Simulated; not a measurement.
Worked sum: energy of the reaction between neutral defects in Si (diamond, Fd-3m)

Consider the energy of the reaction between neutral defects in Si (diamond, Fd-3m). Reaction: cell B + cell C → cell A + 64 Si (diamond). Negative: the products are lower in energy.

A: a supercell of 64 sites of Si (diamond, Fd-3m) with two empty Si sites amid 4 Si; Sn off the lattice sites (6 Si at 2.88 Å); the closest two of these centres are 1.2 Å apart, the farthest 2.4 Å; spin state with PBE: run without spin. This neutral tin–vacancy pair is known to have a spin-triplet ground state, which wasn't tried, so the energy of A may be too high and the reaction energy not negative enough.

B: a supercell of 64 sites of Si (diamond, Fd-3m) with Sn on a Si site (4 Si at 2.54 Å); spin state with PBE: run without spin.

C: a supercell of 64 sites of Si (diamond, Fd-3m) with one empty Si site amid 4 Si; spin state with PBE: run without spin.

Setting: static, neutral cells (PAW) whose structures rest at the PBE level. The program runs with its default PAW set. Other levels take these structures. The lattices are those relaxed with PBE, so at other levels the solids can be strained, which adds to the spread. Larger cells are relaxed from a start prepared with the learned potential CHGNet till forces fall under 0.03 eV/Å, which some starts already meet. A dispersion term (D3(BJ), or D4 for r2SCAN) was computed beside these levels and is taken off wherever the name lacks it. The PAW files were made for PBE and serve at the other functionals too. Space groups of crystals are read within 0.01 Å. The runs are scalar-relativistic, without spin-orbit coupling. Cell B has symmetry P-43m within 0.02 Å and got no random move, so less symmetric positions, which may lie lower, weren't tried. Cell C has symmetry P-42m within 0.02 Å and got no random move, so less symmetric positions, which may lie lower, weren't tried.

Total energies of the cells in eV, at zero smearing width. They compare only within one column; the weights balance every element.

| cell | atoms | weight | r2SCAN | LDA |
|---|---|---|---|---|
| A: Si:Sn_i + 2 V_Si | 63 | +1 | -45657.29356 | -43612.14122 |
| B: Si:Sn_Si | 64 | −1 | -46299.05868 | -44223.32335 |
| C: Si:V_Si | 63 | −1 | -40256.91709 | -38340.44502 |
| Si (diamond) | 64 | +1 | -40900.05066 | -38952.79688 |

r2SCAN: (-45657.29356) − (-46299.05868) − (-40256.91709) + (-40900.05066) = -1.368 eV.

LDA: (-43612.14122) − (-44223.32335) − (-38340.44502) + (-38952.79688) = -1.170 eV.

What follows from the r2SCAN value: Per mole of the reaction as written, -1.368 eV × 96.485 = -132.0 kJ.
